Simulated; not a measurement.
The parent structure is PbTiO3 in the cubic perovskite structure (space group Pm-3m, No. 221).

```
CELL_PARAMETERS angstrom
      3.96644     0.00000     0.00000
      0.00000     3.96644     0.00000
      0.00000     0.00000     3.96644
ATOMIC_POSITIONS crystal
  Pb 0.00000 0.00000 0.00000
  Ti 0.50000 0.50000 0.50000
  O  0.00000 0.50000 0.50000
  O  0.50000 0.50000 0.00000
  O  0.50000 0.00000 0.50000
```

Cartesian axes are those of the cell as printed.

All numbers come from Kohn–Sham DFT with the PBE functional, run with PAW and 420 eV plane waves, no spin-orbit coupling.

For the base:

- Valley order = Γ 1.66 eV

Now apply this change: tensile biaxial strain of 3.93 % in the plane normal to [111], as in epitaxy on a mismatched substrate; the out-of-plane cell vector and the atoms relax.

Task: What happens to the valley order and out-of-plane strain?

Result: The valley order (the lowest conduction-band minima on the path, energy above the VBM, named in the base's zone) goes from Γ 1.66 eV to X along [100] 1.60 eV; Γ 1.63 eV; a point along [111], about 0.7 Å⁻¹ from Γ 2.36 eV; the out-of-plane strain comes out as -2.57 %.

With Pb present, leaving out spin-orbit coupling can change the band edges. The levels and masses belong to the bands next to the band gap. No phonon test of stability was made. The final runs are not spin-polarised. Many cubic perovskites are stable only at high temperature; tilts and polar distortions were not tested. This is not the structure that PbTiO3 has at room temperature and ambient pressure.
